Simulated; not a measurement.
Given:

End structure of Cl on the 1x1 (111) surface of fcc Pt, one in a 2x2 cell, started at the site 'top Pt':

```
CELL_PARAMETERS angstrom
      5.61443     0.00000     0.00000
     -2.80721     4.86224     0.00000
      0.00000     0.00000    26.00000
ATOMIC_POSITIONS crystal
  Pt 0.16667 0.33333 0.36788
  Pt 0.16667 0.83333 0.36788
  Pt 0.66667 0.33333 0.36788
  Pt 0.66667 0.83333 0.36788
  Pt 0.33333 0.16667 0.45641
  Pt 0.33333 0.66667 0.45641
  Pt 0.83333 0.16667 0.45641
  Pt 0.83333 0.66667 0.45641
  Pt 0.00122 0.00244 0.54395
  Pt 0.00122 0.49878 0.54395
  Pt 0.50000 0.00000 0.54305
  Pt 0.49756 0.49878 0.54395
  Pt 0.16667 0.33333 0.63569
  Pt 0.16616 0.83308 0.63095
  Pt 0.66692 0.33384 0.63095
  Pt 0.66692 0.83308 0.63095
  Cl 0.16667 0.33333 0.72362
```

Model: 17-atom slab, 6.9 Å thick at the start under the adsorbate (thin: gaps and levels are the slab's own), 6x6x1 mesh, Fermi-Dirac 0.1 eV, dipole correction, 8 atoms held, the rest relaxed; start symmetry kept, larger cells not searched; no spin, no spin-orbit, no U, no dispersion correction. At the end it is bonded to Pt. In PBE this state lies 0.10 eV over the lowest of the starts that converged ('bridge Pt-Pt (span 2.8 Å)').

A negative adsorption energy means that the adsorbate is more stable on the surface than in its reference.

Problem. Predict the change of the step from the bottom to the top vacuum level, against the clean slab from the program with PBE.

Solution. 0.81 eV

Problem. Predict the work function of the top face from PBE.

Solution. 6.50 eV

Problem. Give the adsorption energy against ½ Cl2(g) at the level PBE.

Solution. -0.98 eV
